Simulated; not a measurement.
F on the 1x1 (100) surface of rock-salt TiC (cut with top plane C + Ti), one in a 2x2 cell, started at the site 'top C'

Host crystal: rock-salt TiC, a metal or without a clear band gap (PBE).

Method: PBE (plane waves to 420 eV, PAW).

Set-up: 33 atoms, 6.6 Å thick at the start under the adsorbate (thin: gaps and levels are the slab's own); mesh 5x5x1; 0.1 eV smearing; dipole correction on; 16 atoms held, the rest relaxed; held to the start's symmetry, so lower structures may exist; no spin, no spin-orbit, no U, no dispersion correction. At the end it is bonded to C. In PBE this state lies 1.22 eV over the lowest of the starts that converged ('top Ti').

```
Property                                                                                                                 Result
--------------------------------------------------------------------------------------  ---------------------------------------
adsorption energy against ½ F2(g)                                                                                      -1.61 eV
work function of the top face                                                                                           4.77 eV
change of the work function                                                                                             0.32 eV
change of the step from the bottom to the top vacuum level, against the clean slab                                      0.32 eV
energy released by relaxation                                                                                           0.49 eV
height of the binding atom over the mean of the host atoms within 0.3 Å of the top one                                  1.687 Å
nearest host atoms of the binding atom                                                  C at 1.50 Å, Ti at 2.83 Å, Ti at 2.83 Å
largest move of a host atom                                                                                              0.14 Å
cost                                                                                              around 4 core-minutes (rough)
```

A negative adsorption energy means that the adsorbate is more stable on the surface than in its reference.
